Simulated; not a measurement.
wurtzite AlN, cell Al48N48, at 600 K and a fixed volume of 10.65 Å³/atom (total pressure 2.2 GPa in the classical run, on this k-sampling). Calculation: PBE (plane waves, PAW). k-points: Γ only. The nuclei were sampled twice by Langevin dynamics: as classical particles (2.0 ps), and as quantum particles by path-integral MD with a ring of 5 beads (0.6 ps). The classical run's thermal shifts were scaled from its mean of 595 K to the target. k_BT = 51.7 meV. U_iso carries a sampling error of up to about 0.0001 Å² in these short runs, too large to tell how its quantum shift differs between Al and N.

```
quantity                                                              classical nuclei  quantum nuclei
--------------------------------------------------------------------  ----------------  --------------
kinetic energy of the nuclei (meV/atom)                                            ___             ___
potential energy above the static lattice (meV/atom)                            77 ± 1             ___
pressure above the static lattice's (GPa)                                  2.23 ± 0.03     2.59 ± 0.03
U_iso of Al (mean-square displacement along one axis)                              ___       0.0048 Å²
U_iso of N (mean-square displacement along one axis)                         0.0046 Å²             ___
Al-N bond: mean and spread (Å)                                            1.910, 0.065             ___
shift of the gap at the cell's Γ point from the static lattice (meV)              -340            -380
```

Task: Some entries are withheld; supply them.

Result: 
- kinetic energy of the nuclei (meV/atom), classical nuclei: 78
- kinetic energy of the nuclei (meV/atom), quantum nuclei: 88
- potential energy above the static lattice (meV/atom), quantum nuclei: 88 ± 1
- U_iso of Al (mean-square displacement along one axis), classical nuclei: 0.0046 Å²
- U_iso of N (mean-square displacement along one axis), quantum nuclei: 0.0048 Å²
- Al-N bond: mean and spread (Å), quantum nuclei: 1.910, 0.070
